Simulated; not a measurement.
## Effect of biaxial strain −1.50 %, plane normal [001], relaxed out of plane on KCl

Take KCl in the rock salt structure (space group Fm-3m, No. 225; a = 6.3814 Å) as the base. Axes: x, y, z lie along the cube axes.

One thing is altered: biaxial strain −1.50 %, plane normal [001], relaxed out of plane (Cartesian); in-plane vectors clamped, the third vector and the atoms free.

The values are results of PBE (PAW; 420 eV plane waves; scalar-relativistic without spin-orbit coupling), not measurements. Settings: 9×9×9 k-points, 0.05 eV Fermi–Dirac smearing.

* **Volume per atom**: 31.69 Å³ (base 32.48 Å³)
* **Space group**: I4/mmm (No. 139) (base Fm-3m (No. 225))
* **Shortest interatomic distance**: 3.143 Å (base 3.191 Å)
* **Energy relative to the base (free energy F)**: +2.0 meV/atom
* **Band gap**: 5.13 eV (base 5.05 eV)
* **Gap character**: direct at Γ (base direct at Γ)
* **Valence-band top at Γ (three highest levels, from the VBM)**: 0.00, 0.00, -0.01 eV (base 0.00, 0.00, 0.00 eV)
* **Valley order (the lowest conduction-band minima on the path, energy above the VBM, named in the base's zone)**: Γ 5.13 eV; X along [100] 6.53 eV; X along [001] 6.56 eV (base Γ 5.05 eV)
* **Out-of-plane strain**: +0.54 %
* **Ratio −ε⊥/ε∥**: 0.36
* **Mean in-plane stress (compression positive)**: +0.7 GPa

Whether these cells are dynamically stable was not tested. Labels are those of the standard path for the cell's own space group.
